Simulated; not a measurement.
```
CELL_PARAMETERS angstrom
     31.17147     0.00000     0.00000
     15.58573    14.69437    -1.83680
      0.00000     0.00000     3.67359
ATOMIC_POSITIONS crystal
  Sr 0.99924 0.00090 0.14811
  O  0.08316 0.99973 0.14794
  Sr 0.02122 0.12360 0.70988
  O  0.93731 0.12477 0.70995
  Sr 0.16591 0.00090 0.14912
  O  0.24982 0.99973 0.14913
  Sr 0.18789 0.12360 0.71100
  O  0.10399 0.12472 0.71100
  Sr 0.04441 0.24389 0.27058
  O  0.12837 0.24263 0.27057
  Sr 0.06520 0.36898 0.83381
  O  0.98142 0.36987 0.83355
  Sr 0.33257 0.00090 0.15012
  O  0.41647 0.99977 0.14969
  Sr 0.35455 0.12361 0.71152
  O  0.27064 0.12476 0.71206
  Sr 0.21108 0.24389 0.27158
  O  0.29504 0.24263 0.27118
  Sr 0.23186 0.36898 0.83449
  O  0.14808 0.36988 0.83493
  Sr 0.09190 0.48227 0.39114
  O  0.17635 0.48000 0.39009
  Sr 0.09523 0.64224 0.46826
  O  0.01079 0.64447 0.46955
  Sr 0.49924 0.00090 0.15008
  O  0.58316 0.99974 0.14908
  Sr 0.52122 0.12360 0.71097
  O  0.43731 0.12476 0.71203
  Sr 0.37774 0.24389 0.27156
  O  0.46171 0.24263 0.27052
  Sr 0.39853 0.36898 0.83374
  O  0.31475 0.36988 0.83489
  Sr 0.25855 0.48227 0.39110
  O  0.34302 0.48001 0.38932
  Sr 0.26191 0.64222 0.46905
  O  0.17745 0.64448 0.46959
  Sr 0.12193 0.75551 0.02522
  O  0.20571 0.75463 0.02524
  Sr 0.14272 0.88062 0.58838
  O  0.05876 0.88185 0.58851
  Sr 0.66591 0.00089 0.14906
  O  0.74982 0.99974 0.14790
  Sr 0.68789 0.12359 0.70985
  O  0.60399 0.12473 0.71095
  Sr 0.54442 0.24388 0.27052
  O  0.62837 0.24264 0.26928
  Sr 0.56520 0.36898 0.83235
  O  0.48141 0.36987 0.83349
  Sr 0.42522 0.48227 0.38968
  O  0.50969 0.48000 0.38778
  Sr 0.42858 0.64222 0.47062
  O  0.34412 0.64448 0.47095
  Sr 0.28861 0.75549 0.02645
  O  0.37238 0.75463 0.02682
  Sr 0.30938 0.88061 0.58960
  O  0.22544 0.88183 0.58958
  Sr 0.83257 0.00089 0.14806
  O  0.91648 0.99976 0.14736
  Sr 0.85456 0.12360 0.70934
  O  0.77063 0.12477 0.70993
  Sr 0.71108 0.24388 0.26951
  O  0.79504 0.24264 0.26868
  Sr 0.73186 0.36899 0.83166
  O  0.64809 0.36985 0.83210
  Sr 0.59189 0.48227 0.38829
  O  0.67635 0.48000 0.38706
  Sr 0.59524 0.64223 0.47134
  O  0.51078 0.64448 0.47228
  Sr 0.45526 0.75553 0.02766
  O  0.53905 0.75461 0.02753
  Sr 0.47604 0.88063 0.59022
  O  0.39209 0.88187 0.59066
  Sr 0.87775 0.24389 0.26954
  O  0.96171 0.24263 0.26933
  Sr 0.89853 0.36898 0.83242
  O  0.81477 0.36985 0.83214
  Sr 0.75856 0.48227 0.38832
  O  0.84301 0.48001 0.38786
  Sr 0.76191 0.64222 0.47054
  O  0.67745 0.64448 0.47223
  Sr 0.62193 0.75553 0.02763
  O  0.70571 0.75462 0.02674
  Sr 0.64272 0.88061 0.58955
  O  0.55875 0.88187 0.59063
  Sr 0.92523 0.48226 0.38974
  O  0.00968 0.48001 0.38939
  Sr 0.92857 0.64223 0.46898
  O  0.84412 0.64448 0.47087
  Sr 0.78860 0.75550 0.02639
  O  0.87238 0.75462 0.02517
  Sr 0.80938 0.88061 0.58833
  O  0.72544 0.88184 0.58954
  Sr 0.95526 0.75552 0.02520
  O  0.03905 0.75462 0.02445
  Sr 0.97605 0.88063 0.58772
  O  0.89210 0.88186 0.58849
```

Relaxed with PBE.

Question: Which line defects does this cell hold, and where do they run?

Answer: SrO (rock salt), {110} screw dipole: two lines along the third cell vector, Burgers vector (0.00, 0.00, 3.67) Å and its opposite, glide plane {110}, near (x, y) = (37, 9) Å and (20, 9) Å.
